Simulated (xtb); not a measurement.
xtb 6.7.1, GFN2-xTB: Ni(Br)(nacnac)(OH2)2 (CC1=CC(C)=[N](C)->[Ni](<-[OH2])(<-[OH2])([Br])[N]1C), charge 0, multiplicity 3, 30 atoms. The geometry is a generated start, not checked to be a minimum at this level.

method: GFN2-xTB
--acc: 1 (default)
--etemp (K): 300 (default)
detailed input (--input): none: ANC optimiser, Lindh (1995) Hessian, microcycle=20, maxdispl=1.0, hlow=0.01 (default)
basis functions: 81
valence electrons: 84

```xyz
30

Ni    -0.3798     1.3491     0.4846
Br     0.3510     3.4677     0.3185
C      0.6847    -1.2652    -2.9282
C      0.4230    -0.7314    -1.5411
C      0.7271    -1.5936    -0.4767
C      0.7946    -1.3000     0.8921
C      1.2500    -2.4221     1.7925
N      0.5179    -0.1237     1.3980
C      0.7829     0.1216     2.7991
N     -0.0695     0.4725    -1.3765
C     -0.2670     1.3020    -2.5502
H      0.9898    -2.3061    -2.8931
H     -0.2049    -1.1817    -3.5514
H      1.4788    -0.6890    -3.4025
H      1.0202    -2.5946    -0.7555
H      1.2475    -3.3686     1.2598
H      2.2616    -2.2325     2.1518
H      0.5947    -2.5047     2.6587
H      0.7304     1.1952     2.9939
H      0.0357    -0.3746     3.4303
H      1.7787    -0.2328     3.0887
H     -1.0403     0.8828    -3.2064
H      0.6538     1.3968    -3.1337
H     -0.5683     2.3042    -2.2452
O     -2.6774     1.3801    -0.2577
H     -2.7560     0.4789    -0.5862
H     -2.6423     1.9639    -1.0223
O     -1.6856     1.9048     2.3219
H     -2.5761     1.8595     1.9583
H     -1.4553     2.8416     2.3786
```

Charge 0 and multiplicity 3 are set for this test and not shown to be the ground state. GFN-xTB has no spin term: --uhf 2 sets the occupations alone.

The structure is relaxed from this start with --opt LEVEL for the levels crude, sloppy, loose, lax, normal, tight, vtight, extreme, once each. Up to the end of the extreme run atoms move by at most 1.5 Å along an axis.

Question: What is the loosest level that ends within 20 meV of the extreme run, and how many cycles does it take?

Answer: tight: 103 cycles against 116, ending 0.043 meV above.

```csv
level,cycles,energy above the extreme run (meV),gradient norm (eV/Å)
crude,1,45,0.12
sloppy,1,45,0.12
loose,1,45,0.12
lax,1,45,0.12
normal,16,32,0.036
tight,103,0.043,0.012
vtight,109,under 0.01,0.0078
extreme,116,—,0.0014
```
